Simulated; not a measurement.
Response to strain in SiO2

The parent structure is SiO2 in the rutile structure (space group P4_2/mnm, No. 136; a = 4.1945 Å, c = 2.6785 Å). Axes: x, y, z lie along a, b, c of the conventional cell.

Strains are applied to the cell and any free atomic positions relax.

Calculations: PBEsol (plane waves to 420 eV, PAW, no spin-orbit coupling).

```json
[
 {"uniaxial strain ε_zz (%)": "0", "band gap (eV)": "5.35"},
 {"uniaxial strain ε_zz (%)": "0.6", "band gap (eV)": "5.23"},
 {"uniaxial strain ε_zz (%)": "1.2", "band gap (eV)": "5.10"},
 {"uniaxial strain ε_zz (%)": "1.8", "band gap (eV)": "?"},
 {"uniaxial strain ε_zz (%)": "2.4", "band gap (eV)": "4.85"},
 {"uniaxial strain ε_zz (%)": "3", "band gap (eV)": "4.72"}
]
```

Problem. Fit E_g = E₀ + Dε (ε in %) to the rows shown and predict the withheld row.

Solution. Least squares on the printed values gives E₀ = 5.35 eV, D = -210 meV per % of strain (largest residual 0.00 eV); this predicts 4.97 eV, and the run gives 4.97 eV, in agreement.

No phonon test of stability was made.

The program is a quantum-chemistry and plane-wave code.
